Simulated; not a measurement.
Worked example: self-consistent single point of a (001) slab of Ge2W (cut from a parent of space group no. 139; 6 atoms in the cell) in the unnamed code.

Computed with PBEsol, default PAW files made with PBE (plane waves; the unnamed code).

The change in words: vacuum of 3 angstrom (first run: 14 Å). Reference geometry:
```
CELL_PARAMETERS angstrom
      3.34120     0.00000     0.00000
      0.00000     3.34120     0.00000
      0.00000     0.00000    20.77881
ATOMIC_POSITIONS crystal
  Ge 0.00000 0.00000 0.33688
  Ge 0.50000 0.50000 0.66312
  W  0.00000 0.00000 0.59888
  Ge 0.50000 0.50000 0.53465
  Ge 0.00000 0.00000 0.46536
  W  0.50000 0.50000 0.40112
```

Reference input (self-consistent single point, DFT, PBEsol, plane waves, default PAW files made with PBE): basis.ecutwfc = 420 eV; kpoints.mp_grid.grid = 9 9 1; hamiltonian.xc = pbesol; hamiltonian.pseudopotentials = {kind: paw} (the program's default PAW files); scf.occupations.method = gaussian; scf.occupations.width = 0.1 eV. This run's input differs from it in these lines:

Unnamed-code input:
```diff
@@ -4,10 +4,10 @@
     - [0.000000, 3.341202, 0.000000]
-    - [0.000000, 0.000000, 20.778809]
+    - [0.000000, 0.000000, 9.778796]
   atoms:
-    - { symbol: Ge, position_ang: [0.000000, 0.000000, 7.000007] }
-    - { symbol: Ge, position_ang: [1.670601, 1.670601, 13.778802] }
-    - { symbol: W, position_ang: [0.000000, 0.000000, 12.444096] }
-    - { symbol: Ge, position_ang: [1.670601, 1.670601, 11.109307] }
-    - { symbol: Ge, position_ang: [0.000000, 0.000000, 9.669606] }
-    - { symbol: W, position_ang: [1.670601, 1.670601, 8.334796] }
+    - { symbol: Ge, position_ang: [0.000000, 0.000000, 1.499999] }
+    - { symbol: Ge, position_ang: [1.670601, 1.670601, 8.278797] }
+    - { symbol: W, position_ang: [0.000000, 0.000000, 6.944089] }
+    - { symbol: Ge, position_ang: [1.670601, 1.670601, 5.609303] }
+    - { symbol: Ge, position_ang: [0.000000, 0.000000, 4.169600] }
+    - { symbol: W, position_ang: [1.670601, 1.670601, 2.834785] }
 basis:
```

Output (repeated stretches shortened):

```
SCF iter   1: F=—  HF=-37525.130675 eV  |F-HF|=—  |Δ(HF+E_count)|=         —  Δρ=5.89e-3  dr2=2.92e-1  ethr=1.77e-3  ⟨swp⟩=6.4  Hψ=3116  notcnv=0
all-band conjugate gradients solve this SCF's bands
preconditioner: auto → Kerker (q_TF=auto, 2.612 Å⁻¹)
SCF iter   2: F=—  HF=-37525.116410 eV  |F-HF|=—  |Δ(HF+E_count)|=   1.43e-2  Δρ=3.50e-3  dr2=1.41e-1  ethr=3.48e-4  ⟨swp⟩=1.0  Hψ=885  notcnv=0
   [... lines left out ...]
SCF iter   6: F=—  HF=-37525.103838 eV  |F-HF|=—  |Δ(HF+E_count)|=   1.10e-5  Δρ=5.87e-5  dr2=1.06e-5  ethr=1.48e-7  ⟨swp⟩=2.0  Hψ=903  notcnv=0
SCF iter   7: F=—  HF=-37525.103859 eV  |F-HF|=—  |Δ(HF+E_count)|=   2.12e-5  Δρ=3.07e-5  dr2=1.93e-6  ethr=1.26e-8  ⟨swp⟩=2.0  Hψ=1237  notcnv=0  defer=14
SCF iter   8: F=—  HF=-37525.103858 eV  |F-HF|=—  |Δ(HF+E_count)|=   1.03e-6  Δρ=1.48e-5  dr2=3.37e-7  ethr=2.29e-9  ⟨swp⟩=2.0  Hψ=1231  notcnv=0  defer=14
SCF iter   9: F=-37525.103858 eV  HF=-37525.103858 eV  |F-HF|=1.67e-8  |Δ(HF+E_count)|=   9.90e-8  Δρ=3.90e-6  dr2=3.26e-8  ethr=1.19e-10  ⟨swp⟩=9.5  Hψ=2911  notcnv=0
SCF 1 converged in 9 iterations: F = -37525.103858 eV  dr2 = 3.26e-8
Free energy (F): -37525.103858 eV
Internal energy: -37525.088887 eV  (E = F + TS)
E sigma→0 (E₀):  -37525.096373 eV
Entropy (-TS):   -0.014971 eV (-2.495 meV/atom)
Fermi energy:    13.827138 eV
--- Forces (eV/Å), atoms counted from 1 ---
  atom   1  Ge     0.00000000     0.00000000    -0.42336457
  atom   2  Ge     0.00000000     0.00000000     0.42336457
  atom   3  W      0.00000000     0.00000000    -0.64511762
  atom   4  Ge     0.00000000     0.00000000    -0.05604792
  atom   5  Ge     0.00000000     0.00000000     0.05604792
  atom   6  W      0.00000000     0.00000000     0.64511762
--- Stress (GPa, compression-positive) ---
       -8.187598       0.000000       0.000000
        0.000000      -8.187598       0.000000
        0.000000       0.000000      -7.780105
  P = ⅓ Tr σ = -8.0518 GPa (-80.518 kbar)
  The stress holds the Pulay correction. Without it, at fixed plane waves, as pw.x and ABINIT print it: P = -8.0865 GPa
```

The run converged in 9 iterations. Against the reference run the free energy drops by 55.7 meV/atom and the largest force goes from 0.686 to 0.645 eV/Å.

The starting cell comes from a database of computed structures (which also holds hypothetical and non-ambient phases and stackings), without a prior relaxation at this level. The slab is cut from that crystal, and its faces are unrelaxed. Its lattice was rescaled by up to half a per cent. Spin polarisation is off.
